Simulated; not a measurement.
A geometry from early in the relaxation of a constructed model of the (111) surface of fcc Al, a layer of Zn in place of the third plane (bottom of the slab: a bare face, its two planes held).

```
CELL_PARAMETERS angstrom
      2.85810     0.00000     0.00000
     -1.42905     2.47518     0.00000
      0.00000     0.00000    28.00000
ATOMIC_POSITIONS crystal
  Al 0.33333 0.66667 0.29143
  Al 0.66667 0.33333 0.37477
  Al 0.00000 0.00000 0.45811
  Zn 0.33333 0.66667 0.54167
  Al 0.66667 0.33333 0.62523
  Al 0.00000 0.00000 0.70857
```

Model: 6-atom slab, 11.7 Å thick at the start with caps and adatoms (thin: gaps and levels are the slab's own), 15x15x1 mesh, Fermi-Dirac 0.1 eV, dipole correction, one frame; symmetry of the start imposed; no spin, no spin-orbit, no U.

Q: Which of the free atoms feel forces over three tenths of the largest in PBE, and what are they? Held atoms (counted from 1): 1, 2.

A: 

```csv
atom,Fx (eV/Å),Fy,Fz
Al5,0.00,0.00,-0.21
Al3,0.00,0.00,0.14
```
